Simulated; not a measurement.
Start of a relaxation of (ZnS)9/(CdS)1 wurtzite (10-10) superlattice on ZnS (ZnS held in this type, which need not be the stable form):

```yaml
crystal:
  lattice:
    - [3.84516, 0.00000, 0.00000]
    - [0.00000, 6.30568, 0.00000]
    - [0.00000, 0.00000, 33.81781]
  atoms:
    - { symbol: Zn, position: [0.00000, 0.00000, 0.00000] }
    - { symbol: S, position: [0.00000, 0.37600, 0.00000] }
    - { symbol: Zn, position: [0.50000, 0.50000, 0.03282] }
    - { symbol: S, position: [0.50000, 0.87600, 0.03282] }
    - { symbol: Zn, position: [0.50000, 0.00000, 0.09847] }
    - { symbol: S, position: [0.50000, 0.37600, 0.09847] }
    - { symbol: Zn, position: [0.00000, 0.50000, 0.13129] }
    - { symbol: S, position: [0.00000, 0.87600, 0.13129] }
    - { symbol: Zn, position: [0.00000, 0.00000, 0.19693] }
    - { symbol: S, position: [0.00000, 0.37600, 0.19693] }
    - { symbol: Zn, position: [0.50000, 0.50000, 0.22975] }
    - { symbol: S, position: [0.50000, 0.87600, 0.22975] }
    - { symbol: Zn, position: [0.50000, 0.00000, 0.29540] }
    - { symbol: S, position: [0.50000, 0.37600, 0.29540] }
    - { symbol: Zn, position: [0.00000, 0.50000, 0.32822] }
    - { symbol: S, position: [0.00000, 0.87600, 0.32822] }
    - { symbol: Zn, position: [0.00000, 0.00000, 0.39386] }
    - { symbol: S, position: [0.00000, 0.37600, 0.39386] }
    - { symbol: Zn, position: [0.50000, 0.50000, 0.42668] }
    - { symbol: S, position: [0.50000, 0.87600, 0.42668] }
    - { symbol: Zn, position: [0.50000, 0.00000, 0.49233] }
    - { symbol: S, position: [0.50000, 0.37600, 0.49233] }
    - { symbol: Zn, position: [0.00000, 0.50000, 0.52515] }
    - { symbol: S, position: [0.00000, 0.87600, 0.52515] }
    - { symbol: Zn, position: [0.00000, 0.00000, 0.59079] }
    - { symbol: S, position: [0.00000, 0.37600, 0.59079] }
    - { symbol: Zn, position: [0.50000, 0.50000, 0.62361] }
    - { symbol: S, position: [0.50000, 0.87600, 0.62361] }
    - { symbol: Zn, position: [0.50000, 0.00000, 0.68926] }
    - { symbol: S, position: [0.50000, 0.37600, 0.68926] }
    - { symbol: Zn, position: [0.00000, 0.50000, 0.72208] }
    - { symbol: S, position: [0.00000, 0.87600, 0.72208] }
    - { symbol: Zn, position: [0.00000, 0.00000, 0.78772] }
    - { symbol: S, position: [0.00000, 0.37600, 0.78772] }
    - { symbol: Zn, position: [0.50000, 0.50000, 0.82055] }
    - { symbol: S, position: [0.50000, 0.87600, 0.82055] }
    - { symbol: Cd, position: [0.50000, 0.00000, 0.89130] }
    - { symbol: S, position: [0.50000, 0.37600, 0.89130] }
    - { symbol: Cd, position: [0.00000, 0.50000, 0.92924] }
    - { symbol: S, position: [0.00000, 0.87600, 0.92924] }
```

Computed with PBE (plane waves to 420 eV, PAW). No spin–orbit coupling. Its k-point mesh 6×4×1, Fermi–Dirac width 0.01 eV.

Held fixed: cell quantities a, b, angles; free forces relaxed under 0.02 eV/Å.

Task: What does it relax into, and how much energy is released?

Result: The energy falls by 0.436 eV, and the end has space group Pmn2_1, which the start had and the run cannot lower.

```yaml
crystal:
  lattice:
    - [3.84516, 0.00000, 0.00000]
    - [0.00000, 6.30568, 0.00000]
    - [0.00000, 0.00000, 33.90540]
  atoms:
    - { symbol: Zn, position: [0.00000, 0.00222, 0.00124] }
    - { symbol: S, position: [0.00000, 0.37429, 0.00161] }
    - { symbol: Zn, position: [0.50000, 0.50081, 0.03406] }
    - { symbol: S, position: [0.50000, 0.87448, 0.03363] }
    - { symbol: Zn, position: [0.50000, 0.99950, 0.09916] }
    - { symbol: S, position: [0.50000, 0.37410, 0.09942] }
    - { symbol: Zn, position: [0.00000, 0.49966, 0.13211] }
    - { symbol: S, position: [0.00000, 0.87413, 0.13194] }
    - { symbol: Zn, position: [0.00000, 0.99956, 0.19744] }
    - { symbol: S, position: [0.00000, 0.37405, 0.19755] }
    - { symbol: Zn, position: [0.50000, 0.49959, 0.23027] }
    - { symbol: S, position: [0.50000, 0.87408, 0.23019] }
    - { symbol: Zn, position: [0.50000, 0.99954, 0.29567] }
    - { symbol: S, position: [0.50000, 0.37405, 0.29573] }
    - { symbol: Zn, position: [0.00000, 0.49956, 0.32846] }
    - { symbol: S, position: [0.00000, 0.87406, 0.32841] }
    - { symbol: Zn, position: [0.00000, 0.99954, 0.39388] }
    - { symbol: S, position: [0.00000, 0.37405, 0.39392] }
    - { symbol: Zn, position: [0.50000, 0.49954, 0.42666] }
    - { symbol: S, position: [0.50000, 0.87405, 0.42662] }
    - { symbol: Zn, position: [0.50000, 0.99956, 0.49209] }
    - { symbol: S, position: [0.50000, 0.37406, 0.49213] }
    - { symbol: Zn, position: [0.00000, 0.49954, 0.52488] }
    - { symbol: S, position: [0.00000, 0.87405, 0.52482] }
    - { symbol: Zn, position: [0.00000, 0.99959, 0.59028] }
    - { symbol: S, position: [0.00000, 0.37408, 0.59036] }
    - { symbol: Zn, position: [0.50000, 0.49956, 0.62311] }
    - { symbol: S, position: [0.50000, 0.87405, 0.62299] }
    - { symbol: Zn, position: [0.50000, 0.99966, 0.68844] }
    - { symbol: S, position: [0.50000, 0.37413, 0.68860] }
    - { symbol: Zn, position: [0.00000, 0.49950, 0.72139] }
    - { symbol: S, position: [0.00000, 0.87410, 0.72113] }
    - { symbol: Zn, position: [0.00000, 0.00081, 0.78649] }
    - { symbol: S, position: [0.00000, 0.37448, 0.78691] }
    - { symbol: Zn, position: [0.50000, 0.50222, 0.81930] }
    - { symbol: S, position: [0.50000, 0.87429, 0.81893] }
    - { symbol: Cd, position: [0.50000, 0.99670, 0.89048] }
    - { symbol: S, position: [0.50000, 0.39605, 0.88556] }
    - { symbol: Cd, position: [0.00000, 0.49670, 0.93007] }
    - { symbol: S, position: [0.00000, 0.89605, 0.93498] }
```
